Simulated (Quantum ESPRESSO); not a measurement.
**Input and output of a self-consistent single point for BaCu₄As₂ (R-3m, 7 atoms in the cell) (Quantum ESPRESSO)**

Method of the run: PBEsol, PSlibrary PAW (PBE) pseudopotentials (plane waves; Quantum ESPRESSO).

Input:

```fortran
&control
  calculation = 'scf'
  prefix = 'scf'
  outdir = './tmp/'
  pseudo_dir = './'
  tprnfor = .true.
  tstress = .true.
/
&system
  ibrav = 0
  nat = 7
  ntyp = 3
  ecutwfc = 50
  ecutrho = 300
  occupations = 'smearing'
  smearing = 'marzari-vanderbilt'
  degauss = 0.0099958
  input_dft = 'pbesol'
/
&electrons
  conv_thr = 1.0d-9
  mixing_beta = 0.4
/
ATOMIC_SPECIES
Ba   137.3270  Ba.pbe-spn-kjpaw_psl.1.0.0.UPF
Cu    63.5460  Cu.pbe-dn-kjpaw_psl.1.0.0.UPF
As    74.9216  As.pbe-n-kjpaw_psl.1.0.0.UPF
CELL_PARAMETERS bohr
   3.8995815471     2.2514244560    15.2207480482
  -3.8995815471     2.2514244560    15.2207480482
   0.0000000000    -4.5028489119    15.2207480482
ATOMIC_POSITIONS angstrom
Ba    0.0000000000    0.0000000000    0.0000000000
Cu    0.0000000000    0.0000000000   13.4489482373
Cu    0.0000000000    0.0000000000   10.7144707627
Cu    0.0000000000    0.0000000000   20.6734239036
Cu    0.0000000000    0.0000000000    3.4899950964
As    0.0000000000    0.0000000000   18.2761711046
As    0.0000000000    0.0000000000    5.8872478954
K_POINTS automatic
5 5 5  0 0 0
```

Log, with long lists cut:

```
     file Ba.pbe-spn-kjpaw_psl.1.0.0.UPF: wavefunction(s)  5S 6S renormalized
     file Cu.pbe-dn-kjpaw_psl.1.0.0.UPF: wavefunction(s)  4S 3D renormalized

     Message from routine setup:
     using ibrav=0 with symmetry is DISCOURAGED, use correct ibrav instead
     G-vector sticks info
     --------------------
     sticks:   dense  smooth     PW     G-vecs:    dense   smooth      PW
     Sum        2869    1913    579                70331    38403    6475

     bravais-lattice index     =            0
     lattice parameter (alat)  =      15.8728  a.u.
     unit-cell volume          =     801.7937 (a.u.)^3
     number of atoms/cell      =            7
     number of atomic types    =            3
     number of electrons       =        64.00
     number of Kohn-Sham states=           38
     kinetic-energy cutoff     =      50.0000  Ry
     charge density cutoff     =     300.0000  Ry
     scf convergence threshold =      1.0E-09
     mixing beta               =       0.4000
     number of iterations used =            8  plain     mixing
     Exchange-correlation= PBESOL
                           (   1   4  10   8   0   0   0)

     crystal axes: (cart. coord. in units of alat)
               a(1) = (   0.245676   0.141841   0.958918 )
               a(2) = (  -0.245676   0.141841   0.958918 )
               a(3) = (   0.000000  -0.283683   0.958918 )

     reciprocal axes: (cart. coord. in units 2 pi/alat)
               b(1) = (  2.035197  1.175021  0.347614 )
               b(2) = ( -2.035197  1.175021  0.347614 )
               b(3) = (  0.000000 -2.350043  0.347614 )

     ./Ba.pbe-spn-kjpaw_psl.1.0.0.UPF
     Pseudo is Projector augmented-wave + core cor, Zval = 10.0
     Shape of augmentation charge: PSQ
     Using radial grid of 1251 points,  7 beta functions with:
     Q(r) pseudized with 0 coefficients

     ./Cu.pbe-dn-kjpaw_psl.1.0.0.UPF
     Pseudo is Projector augmented-wave + core cor, Zval = 11.0
     Shape of augmentation charge: PSQ
     Using radial grid of 1199 points,  6 beta functions with:
     Q(r) pseudized with 0 coefficients

     ./As.pbe-n-kjpaw_psl.1.0.0.UPF
     Pseudo is Projector augmented-wave + core cor, Zval =  5.0
     Shape of augmentation charge: PSQ
     Using radial grid of 1209 points,  4 beta functions with:
     Q(r) pseudized with 0 coefficients

     atomic species   valence    mass     pseudopotential
     Ba               10.00   137.32700     Ba( 1.00)
     Cu               11.00    63.54600     Cu( 1.00)
     As                5.00    74.92160     As( 1.00)

     12 Sym. Ops., with inversion, found

   Cartesian axes

     site n.     atom                  positions (alat units)
         1        Ba     tau(   1) = (   0.0000000   0.0000000   0.0000000  )
         2        Cu     tau(   2) = (   0.0000000   0.0000000   1.6011527  )
         3        Cu     tau(   3) = (   0.0000000   0.0000000   1.2756019  )
         4        Cu     tau(   4) = (   0.0000000   0.0000000   2.4612563  )
         5        Cu     tau(   5) = (   0.0000000   0.0000000   0.4154983  )
         6        As     tau(   6) = (   0.0000000   0.0000000   2.1758535  )
         7        As     tau(   7) = (   0.0000000   0.0000000   0.7009011  )

     number of k points=    19  Marzari-Vanderbilt smearing, width (Ry)=  0.0100
                       cart. coord. in units 2pi/alat
        k(    1) = (   0.0000000   0.0000000   0.0000000), wk =   0.0160000
        k(    2) = (   0.0000000  -0.4700086   0.0695228), wk =   0.0960000
        k(    3) = (   0.0000000  -0.9400172   0.1390456), wk =   0.0960000
   [... 16 lines left out ...]

     Dense  grid:    70331 G-vectors     FFT dimensions: (  90,  90,  90)

     Smooth grid:    38403 G-vectors     FFT dimensions: (  72,  72,  72)

     Initial potential from superposition of free atoms

     starting charge      63.9820, renormalised to      64.0000

     Self-consistent Calculation

     iteration #  1     ecut=    50.00 Ry     beta= 0.40
     Davidson diagonalization with overlap
     ethr =  1.00E-02,  avg # of iterations =  6.1

     Threshold (ethr) on eigenvalues was too large:
     Diagonalizing with lowered threshold

     Davidson diagonalization with overlap
     ethr =  9.08E-04,  avg # of iterations =  2.1

     total energy              =   -1617.02417426 Ry
     estimated scf accuracy    <       0.65275187 Ry

     iteration #  2     ecut=    50.00 Ry     beta= 0.40
     Davidson diagonalization with overlap
     ethr =  1.02E-03,  avg # of iterations =  3.2

     total energy              =   -1617.17436188 Ry
     estimated scf accuracy    <       1.50348189 Ry

     iteration #  3     ecut=    50.00 Ry     beta= 0.40
     Davidson diagonalization with overlap
     ethr =  1.02E-03,  avg # of iterations =  2.1

     total energy              =   -1617.31987240 Ry
     estimated scf accuracy    <       0.03112412 Ry

   [... 9 blocks of this kind left out ...]

     iteration # 13     ecut=    50.00 Ry     beta= 0.40
     Davidson diagonalization with overlap
     ethr =  2.31E-11,  avg # of iterations =  2.2

     total energy              =   -1617.32740643 Ry
     estimated scf accuracy    <          2.2E-09 Ry

     iteration # 14     ecut=    50.00 Ry     beta= 0.40
     Davidson diagonalization with overlap
     ethr =  3.41E-12,  avg # of iterations =  4.7

     End of self-consistent calculation

          k = 0.0000 0.0000 0.0000 (  4763 PWs)   bands (ev):

   -16.3309  -2.5535  -1.5058  -1.2771  -1.2771   0.2825   5.0967   6.3173
     6.3173   6.5185   6.5185   7.1544   7.2671   7.2671   7.4077   7.5093
     7.5093   8.2496   8.2496   8.3532   8.3971   8.5300   8.5300   8.7972
     8.7972   8.8981   8.8981  10.6036  11.2534  11.2534  11.6380  11.8923
    11.8923  11.9643  12.6295  13.8185  13.8185  15.2784

          k = 0.0000-0.4700 0.0695 (  4781 PWs)   bands (ev):

   -16.3010  -2.3401  -1.8798  -1.3503  -0.8902   0.2205   5.1100   6.0102
     6.2130   6.4779   6.6785   7.0372   7.3071   7.3617   7.5230   7.5866
     7.6321   8.1000   8.1958   8.2572   8.3860   8.3990   8.4999   8.7498
     8.7579   8.7651   8.8319   9.7470   9.9073  10.4932  10.6902  11.3450
    12.0005  12.6334  13.4558  13.9311  14.5323  14.8862

   [... 17 blocks of this kind left out ...]

     the Fermi energy is    11.3052 ev

!    total energy              =   -1617.32740643 Ry
     estimated scf accuracy    <          6.2E-10 Ry
     smearing contrib. (-TS)   =      -0.00037113 Ry
     internal energy E=F+TS    =   -1617.32703530 Ry

     The total energy is F=E-TS. E is the sum of the following terms:
     one-electron contribution =    -305.89611693 Ry
     hartree contribution      =     229.15141566 Ry
     xc contribution           =    -219.94637308 Ry
     ewald contribution        =    -295.37374519 Ry
     one-center paw contrib.   =   -1025.26221577 Ry

     convergence has been achieved in  14 iterations

     Forces acting on atoms (cartesian axes, Ry/au):

     atom    1 type  1   force =     0.00000000    0.00000000    0.00000000
     atom    2 type  2   force =     0.00000000    0.00000000   -0.00263456
     atom    3 type  2   force =     0.00000000    0.00000000    0.00263456
     atom    4 type  2   force =     0.00000000    0.00000000    0.00271523
     atom    5 type  2   force =     0.00000000    0.00000000   -0.00271523
     atom    6 type  3   force =    -0.00000000    0.00000000   -0.00738351
     atom    7 type  3   force =     0.00000000    0.00000000    0.00738351

     Total force =     0.011733     Total SCF correction =     0.000061

          total   stress  (Ry/bohr**3)                   (kbar)     P=       15.84
   0.00007162   0.00000000   0.00000000           10.54        0.00        0.00
   0.00000000   0.00007162  -0.00000000            0.00       10.54       -0.00
   0.00000000  -0.00000000   0.00017990            0.00       -0.00       26.46

   JOB DONE.
```

The run converged in 14 iterations.

The starting cell comes from a database of computed structures (which also holds hypothetical and non-ambient phases and stackings), without a prior relaxation at this level. Its lattice was rescaled by a random factor within 2.5 % of one. Spin polarisation is off. The run gives no clean gap (levels at the Fermi energy touch, overlap or are partly filled at this smearing), which alone does not show that the compound is a metal.

Cost on one core of a shared machine: roughly 9 min.
